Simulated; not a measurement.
Results of r²SCAN (plane waves, PAW) for InGaSbAs (model structure, Pmm2, No. 25, 4 atoms in the cell).

Run with plane-wave cutoff 560 eV, 14×14×10 k mesh (along the axes of the cell as run), Fermi–Dirac smearing 0.05 eV, scalar-relativistic PAW data made under PBE.

Cell (relaxed at this level):

Space group Pmm2 (No. 25); a = 4.2989 Å, b = 4.3338 Å, c = 6.1569 Å, α = β = γ = 90.00°

```
atom  site  symmetry       x       y       z
----  ----  --------  ------  ------  ------
In      1a       mm2  0.0000  0.0000  0.9827
As      1b       mm2  0.0000  0.5000  0.7336
Ga      1d       mm2  0.5000  0.5000  0.5163
Sb      1c       mm2  0.5000  0.0000  0.2705
```

Question: Predict the bulk modulus B0.

Answer: 
- bulk modulus B0 = 54.5 GPa

Note: the bulk modulus is −V dP/dV from two relaxed cells at ±2 % in volume; the relaxation could raise the start's symmetry but not lower it, so the cell can be a saddle point.

Spin–orbit coupling is not included.

Cost of relaxing the cell above on a shared machine, without the two cells at ±2 % in volume: about 60 core-minutes (a rough figure).

A model structure was made by putting elements into a prototype or built by hand; it is no filed structure, need not be a known phase, and can be a saddle point held by its symmetry.

The program is an electronic-structure code.
